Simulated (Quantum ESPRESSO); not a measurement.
## σxx against uniaxial strain in cubic perovskite BaHfO3 (space group 221): C11 (Quantum ESPRESSO, PBE)

```xyz
5
Lattice="4.1418 0.0000 0.0000 0.0000 4.2049 0.0000 0.0000 0.0000 4.2049" Properties=species:S:1:pos:R:3 pbc="T T T"
Ba     0.0000     0.0000     0.0000
Hf     2.0709     2.1024     2.1024
O      2.0709     0.0000     2.1024
O      0.0000     2.1024     2.1024
O      2.0709     2.1024     0.0000
```

Method of the run: PBE, GBRV 1.5 ultrasoft (PBE) pseudopotentials (plane waves; Quantum ESPRESSO 7.5). Settings: ecutwfc = 52 Ry; ecutrho = 416 Ry; occupations = smearing; smearing = fd; degauss = 0.000734986 Ry; potentials = {Ba: ba_pbe_v1.uspp.F.UPF, Hf: hf_pbe_v1.uspp.F.UPF, O: o_pbe_v1.2.uspp.F.UPF}; K_POINTS = automatic 10 10 10 0 0 0; conv_thr = 1e-10 Ry; mixing_beta = 0.4. The cell above is the first row's. The rows stretch one cube axis (x) by the strain ε and hold the other two. Stress is positive in tension. In all rows fractional positions and the k mesh are held.

```csv
ε (%),σxx (GPa)
-1.5,-4.87
-1.0,-3.08
-0.5,-1.39
0.0,0.21
0.5,1.72
1.0,3.16
1.5,4.51
2.0,?
```

Task: Fit σxx against ε with a parabola, and predict the withheld value at ε = 2.0.

Result: Least squares gives σxx = 0.210 + 3.1236·ε - 0.1729·ε². Residuals (row less fit): -0.006, 0.006, 0.005, 0.000, -0.009, -0.001, 0.004; standard error 0.007 (degrees of freedom: 4). The slope at ε = 0, 3.1236 GPa per cent, gives C11 ≈ 100 × 3.1236 = 312 GPa, for the static lattice. At the withheld row, σxx = 0.210 + 3.1236 × 2.0 - 0.1729 × 2.0² = 5.766 GPa. The calculation gives 5.79 GPa, 0.024 GPa above the prediction (0.2 % of the range of σxx in the table). The row lies outside the fitted rows, so this is an extrapolation. From the scatter of the fitted rows alone, a prediction at this place has a standard error of 0.013 GPa, so the miss is 1.9 times that.

Carrying the step between the two nearest rows on in a straight line would have given 5.86, off by 0.07; series whose last step already gives the withheld value aren't shown. The reference cell has the volume at which an earlier scan in this program and functional put its minimum by a fit. The runs keep the symmetry of the cell, so they don't test it for distortions. The unstrained cell stands at a pressure of -0.21 GPa, and the constants belong to that pressure. By symmetry this strain leaves no force on the atoms; the largest in the rows is 0.000 eV/Å. Spin-orbit coupling is off. Cutoffs and mesh are single choices, not tested for convergence of this quantity. Series with a scatter that would blur these digits, or in which a gap closes, are not shown. Strain series were run only where this level's volume lies within 10 % of a first guess from the measured size.
